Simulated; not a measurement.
System: Al-vacancy pair (Al on one host Ta site, one Ta site vacant) in epsilon TaN (neutral cell). The step: the Al atom itself jumps into the vacancy (Al-vacancy distance between ideal sites 2.92 Å throughout); the atom moves 3.59 Å along (0.00, 0.00, 1.23) of the unit cell; the moving atom starts with neighbours 3 N at 1.96 Å and ends with 3 N at 1.96 Å. DFT values are from the program (plane-wave PAW, 420 eV unless said) in a cell of 72 host sites, spin-restricted, static, with no finite-size correction. Forms of the defect that were not tried may lie lower. For the PBE band: the saddle point's order was not checked, and it lies on a symmetry element of the cell, where a band can be held.

```
Level                                                                                   Forward barrier (eV)  Cost of the band or of the saddle's single point
--------------------------------------------------------------------------------------  --------------------  ------------------------------------------------
CHGNet universal potential (has no charge state), its own band                                          0.47                                                 -
PBE, a 2×2×2 k-point mesh shifted by half a step along c, band relaxed                                  1.95                           roughly 90 core-minutes
PBE, a 3×3×3 k-point mesh shifted by half a step along c, same geometries                               1.97                           roughly 11 core-minutes
r2SCAN at 500 eV, a 2×2×2 k-point mesh shifted by half a step along c, same geometries                  2.28                            roughly 6 core-minutes
```

The program is a quantum-chemistry and plane-wave code.
